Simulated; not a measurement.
```yaml
crystal:
  lattice:
    - [-6.52518, 6.52892, 6.52640]
    - [6.52552, -6.52004, 6.51786]
    - [6.52163, 6.51649, -6.51752]
  atoms:
    - { symbol: In, position: [0.99876, 0.24897, 0.74788] }
    - { symbol: In, position: [0.98655, 0.49865, 0.50066] }
    - { symbol: In, position: [0.98683, 0.74892, 0.24802] }
    - { symbol: In, position: [0.25160, 0.00176, 0.75366] }
    - { symbol: In, position: [0.98941, 0.00036, 0.00092] }
    - { symbol: In, position: [0.26384, 0.26735, 0.51607] }
    - { symbol: In, position: [0.24979, 0.50177, 0.25203] }
    - { symbol: In, position: [0.51120, 0.74921, 0.76006] }
    - { symbol: In, position: [0.24797, 0.75218, 0.00098] }
    - { symbol: In, position: [0.50009, 0.99786, 0.49946] }
    - { symbol: In, position: [0.51138, 0.26166, 0.26047] }
    - { symbol: In, position: [0.73879, 0.50088, 0.73840] }
    - { symbol: In, position: [0.51407, 0.51077, 0.99890] }
    - { symbol: In, position: [0.74846, 0.73833, 0.48493] }
    - { symbol: In, position: [0.75184, 0.98794, 0.24030] }
    - { symbol: In, position: [0.74854, 0.23466, 0.99954] }
    - { symbol: Sb, position: [0.25550, 0.50148, 0.99977] }
    - { symbol: Sb, position: [0.25135, 0.74742, 0.74879] }
    - { symbol: Sb, position: [0.24795, 0.00216, 0.49959] }
    - { symbol: Sb, position: [0.50534, 0.25520, 0.00338] }
    - { symbol: Sb, position: [0.25163, 0.25110, 0.25348] }
    - { symbol: As, position: [0.50656, 0.50623, 0.75410] }
    - { symbol: Sb, position: [0.50546, 0.74854, 0.50361] }
    - { symbol: As, position: [0.74814, 0.99352, 0.00010] }
    - { symbol: Sb, position: [0.50579, 0.00229, 0.25008] }
    - { symbol: Sb, position: [0.74848, 0.25237, 0.75100] }
    - { symbol: As, position: [0.74772, 0.50232, 0.49979] }
    - { symbol: Sb, position: [0.99197, 0.74804, 0.99651] }
    - { symbol: As, position: [0.74798, 0.74773, 0.24573] }
    - { symbol: Sb, position: [0.99438, 0.99430, 0.74629] }
    - { symbol: Sb, position: [0.99843, 0.24825, 0.49584] }
    - { symbol: Sb, position: [0.99422, 0.49778, 0.24968] }
```

The mixing enthalpy is taken against the end members in the zinc blende type, relaxed in the same cell and mesh.

Method: PBE (plane waves to 420 eV, PAW). No spin–orbit coupling; with elements this heavy it can move edges by tenths of an eV. Its k-point mesh 3×3×3, Fermi–Dirac width 0.01 eV.

Give the composition and order of this alloy cell, and its volume, bond lengths, mixing enthalpy and gap.

A 32-atom cell of In(As,Sb) started in the zinc blende structure, site fractions As 0.250, Sb 0.750, short-range order -0.06 in the first shell of the mixed sites (0 is random, a negative value favours unlike neighbours), space group P1 at the end.
| Item | Value |
|---|---|
| volume per atom | 34.69 Å³ |
| In–Sb bonds | 2.864 Å on average, from 2.842 to 2.893 (48) |
| As–In bonds | 2.714 Å on average, from 2.687 to 2.736 (16) |
| mixing enthalpy per site of the mixed sublattice | 20 meV |
| departure of the mean lattice parameter from Vegard's line | under 0.15 %, inside the noise of the relaxations |
| PBE gap over the mesh and listed points off it | closed or nearly so |
